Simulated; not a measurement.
Input of the mobility step, r2SCAN, finite-displacement electron-phonon coupling, linearised Boltzmann equation, Ge (Fd-3m). Condition of this run: hydrostatic pressure 2 GPa (the target of the relaxation).

Input:
```
crystal:
  lattice:
    - [0.0, 2.8120619684, 2.8120619684]
    - [2.8120619684, 0.0, 2.8120619684]
    - [2.8120619684, 2.8120619684, 0.0]
  atoms:
    - { symbol: Ge, position: [0.0, 0.0, 0.0] }
    - { symbol: Ge, position: [0.25, 0.25, 0.25] }
kpoints:
  mp_grid: { grid: [8, 8, 8] }
hamiltonian:
  xc: r2scan
  pseudopotentials: { kind: paw }
scf:
  occupations: { method: fixed }
phonons:
  supercell: [4, 4, 4]
  carrier_mobility: { temperatures: [150, 200, 250, 300, 350, 400, 500, 600] }
```

An excerpt of its output:

```
--- Carrier mobility (electrons): potentials and phonons of a 4×4×4 supercell ---
  scattering by the run's harmonic phonons alone; scattering by impurities, by other carriers and their screening is left out, and so is spin–orbit coupling
  band edge at 9.1475 eV
  valley at (0.0000 0.0000 0.0000), 1 points alike, 93.86 meV above the edge
  valley at (0.0000 0.0000 -0.5000), 4 points alike, 0.00 meV above the edge
  valley at (0.0000 0.4018 0.4018), 6 points alike, 228.70 meV above the edge
  a displaced site's charge and quadrupole, each over the dielectric constant: up to 0.000 e and 0.608 e·Å; the charges' sum missed by 0.118 e
  the run chose the mesh 112×112×112 (1.0 steps from a valley's bottom to the thermal energy of 150 K, as the couplings on a denser one leave too little of the memory); type phonons.carrier_mobility.mesh for another
  mobility, cm²/(V·s), of a tensor a third of its trace; what the velocities' spread within the cells of the mesh adds; mean energy transported, in kT; Lorenz number, in (k/e)²:
           mesh  steps/k_T     T (K)         cm⁻³     solution         MRTA        SERTA  in cells    energy    Lorenz
    112×112×112       1.02    150.00          few     1.3880e4     1.3891e4     1.4189e4   15.54 %     1.871     1.720
    112×112×112       1.18    200.00          few     8.4249e3     8.4348e3     8.5786e3   11.56 %     1.870     1.751
    112×112×112       1.32    250.00          few     5.7382e3     5.7454e3     5.8226e3    9.20 %     1.873     1.783
    112×112×112       1.44    300.00          few     4.2006e3     4.2057e3     4.2503e3    7.64 %     1.875     1.788
    112×112×112       1.56    350.00          few     3.2270e3     3.2308e3     3.2577e3    6.53 %     1.873     1.763
    112×112×112       1.66    400.00          few     2.5643e3     2.5671e3     2.5837e3    5.71 %     1.866     1.716
    112×112×112       1.86    500.00          few     1.7292e3     1.7309e3     1.7372e3    4.59 %     1.834     1.587
    112×112×112       2.04    600.00          few     1.2306e3     1.2317e3     1.2336e3    3.88 %     1.788     1.455
       56×56×56       0.51    150.00          few     1.6021e4     1.6026e4     1.6181e4   54.10 %     1.723     1.674
       56×56×56       0.59    200.00          few     9.2626e3     9.2681e3     9.3652e3   43.56 %     1.761     1.740
       56×56×56       0.66    250.00          few     6.1396e3     6.1441e3     6.2083e3   36.17 %     1.791     1.789
       56×56×56       0.72    300.00          few     4.4203e3     4.4237e3     4.4676e3   30.78 %     1.811     1.800
       56×56×56       0.78    350.00          few     3.3595e3     3.3621e3     3.3931e3   26.73 %     1.823     1.778
       56×56×56       0.83    400.00          few     2.6501e3     2.6521e3     2.6743e3   23.62 %     1.825     1.731
       56×56×56       0.93    500.00          few     1.7710e3     1.7722e3     1.7840e3   19.23 %     1.805     1.601
       56×56×56       1.02    600.00          few     1.2539e3     1.2547e3     1.2612e3   16.32 %     1.766     1.466
  SERTA leaves out what is scattered into a state
  not converged in the mesh: from the mesh of half the divisions the mobility moves by up to 15.43 %; 15.5 % of it stand in the velocities' spread within the cells; MRTA moves by up to 15.37 %; SERTA moves by up to 14.04 % and is not to be used
  the changes of the potential over all sites missed a rigid shift's by 0.00 % (the site terms' by 0.68 %, the kinetic term's by 0.02 %)
  the long waves of the potentials, up to 0.484 1/Å, are read off 3 elongated supercells
  the phonons are corrected at the wavevectors of the elongated supercells: the repeat alone misses a frequency there by up to 9.14 %, and what leaves one of them out by up to 6.66 %
```

Scattering by harmonic phonons alone: no impurities, screening or carrier-carrier scattering, bands fixed at 0 K. From a coarser fine mesh the values given move by up to 15 %, most at 150 K. The mesh was bound by memory.
